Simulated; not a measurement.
# Point defect Sb on the N site in metastable zinc-blende GaN

These are PBE, PAW (plane waves to 420 eV) values and carry that method's errors. A 2×2×2 supercell of 64 sites was used; the energies come from a 2×2×2 shifted sampling of its zone. Site at the start: the N site. Charged cells carry a point-charge image correction with potential alignment at far atoms. Dielectric constants: PBE linear response of the host. Host gap at this level: 1.54 eV. A cell of this size leaves errors of a few tenths of an eV. PBE underestimates the host's gap, which shifts levels and can delocalise carriers. Spin–orbit coupling is left out, which matters for these heavy elements. Each state is the lowest found from its start.

Formation energies E_f are given with the Fermi level at the valence-band maximum. Chemical conditions: Ga-rich (Δμ(N) = -0.87 eV, Δμ(Sb) = -0.32 eV, bounded by zinc-blende GaSb; only phases computed here count, gases as isolated molecules at 0 K). Reference phases: N: N2 molecule in a box, Sb: rhombohedral Sb.

```json
[
 {"charge": "+1", "moment (μB)": "1.0", "largest move off a lattice site (Å)": "0.46", "image correction with alignment (eV)": "0.55", "E_f, Ga-rich (eV)": "4.83"},
 {"charge": "0", "moment (μB)": "not spin-polarised", "largest move off a lattice site (Å)": "0.41", "image correction with alignment (eV)": "0.00", "E_f, Ga-rich (eV)": "5.35"},
 {"charge": "−1*", "moment (μB)": "1.0", "largest move off a lattice site (Å)": "0.42", "image correction with alignment (eV)": "–", "E_f, Ga-rich (eV)": "–"}
]
```

* At this level the carrier isn't localised at the defect: at charge −1 electrons occupy the conduction band. Such a state is shallow or no state of the defect, and this cell gives it no level.

Transition levels above the valence-band maximum: ε(+1/0) = 0.52 eV. On the lower envelope of the bound states, inside the gap: (+1/0) at 0.52 eV.
